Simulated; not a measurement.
Start of a relaxation of (GaP)8/(GaAs)2 zinc blende (110) superlattice on GaAs (the substrate's cell is 0.1 % off cubic on its mesh, so the two in-plane strains differ):

```xyz
20
Lattice="4.0642 0.0000 0.0000 0.0000 5.7418 0.0000 0.0000 0.0000 19.1673" Properties=species:S:1:pos:R:3 pbc="T T T"
Ga     0.0000     0.0000     0.0000
P      2.0321     1.4354     0.0000
Ga     2.0321     2.8709     1.8879
P      0.0000     4.3063     1.8879
Ga     0.0000     0.0000     3.7758
P      2.0321     1.4354     3.7758
Ga     2.0321     2.8709     5.6637
P      0.0000     4.3063     5.6637
Ga     0.0000     0.0000     7.5516
P      2.0321     1.4354     7.5516
Ga     2.0321     2.8709     9.4395
P      0.0000     4.3063     9.4395
Ga     0.0000     0.0000    11.3274
P      2.0321     1.4354    11.3274
Ga     2.0321     2.8709    13.2153
P      0.0000     4.3063    13.2153
Ga     0.0000     0.0000    15.1753
As     2.0321     1.4354    15.1753
Ga     2.0321     2.8709    17.2073
As     0.0000     4.3063    17.2073
```

All values below come from PBE (plane waves to 420 eV, PAW). Scalar-relativistic, without spin–orbit coupling. Its k-point mesh 8×6×2, Fermi–Dirac width 0.01 eV.

Held fixed: cell quantities a, b, angles; free forces relaxed under 0.02 eV/Å.

Task: What does it relax into, and how much energy is released?

Result: The energy falls by 0.131 eV, and the end has space group Pmn2_1, which the start had and the run cannot lower.

```xyz
20
Lattice="4.0642 0.0000 0.0000 0.0000 5.7418 0.0000 0.0000 0.0000 19.3632" Properties=species:S:1:pos:R:3 pbc="T T T"
Ga     0.0000     0.0388    -0.0003
P      2.0321     1.4162    -0.0106
Ga     2.0321     2.9018     1.8897
P      0.0000     4.2966     1.8957
Ga     0.0000     0.0261     3.8072
P      2.0321     1.4283     3.8016
Ga     2.0321     2.8959     5.7162
P      0.0000     4.2987     5.7200
Ga     0.0000     0.0250     7.6341
P      2.0321     1.4278     7.6303
Ga     2.0321     2.8970     9.5431
P      0.0000     4.2992     9.5487
Ga     0.0000     0.0309    11.4605
P      2.0321     1.4257    11.4546
Ga     2.0321     2.9097    13.3505
P      0.0000     4.2871    13.3609
Ga     0.0000    -0.0528    15.3089
As     2.0321     1.4110    15.3471
Ga     2.0321     2.8181    17.4046
As     0.0000     4.2819    17.3664
```
